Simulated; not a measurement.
Consider InAs in the zinc blende structure (space group F-43m, No. 216; a = 6.1084 Å). Axes: x, y, z lie along the cube axes.

All numbers come from r2SCAN/PAW, scalar-relativistic without spin-orbit coupling, earlier PAW set.

Base values:

| Property | Value |
|---|---|
| Valley order | Γ 0.08 eV; L along ⟨111⟩ 1.25 eV |

One thing is altered: strain tensor (xx, yy, zz, yz, xz, xy) = (+0.48, −0.07, +0.39, +0.13, +0.31, +0.28) %, atoms relaxed at fixed cell.

Question: Predict the new valley order and energy relative to the base.

Answer: The valley order (the lowest conduction-band minima on the path, energy above the VBM, named in the base's zone) changes from Γ 0.08 eV; L along ⟨111⟩ 1.25 eV to Γ 0.02 eV; L along [1-1-1] 1.17 eV; L along [11-1] 1.20 eV; L along [1-11] 1.20 eV; the energy rises by 0.6 meV/atom.

The levels and masses belong to the bands next to the band gap. No phonon test of stability was made. All final runs are without spin polarisation.
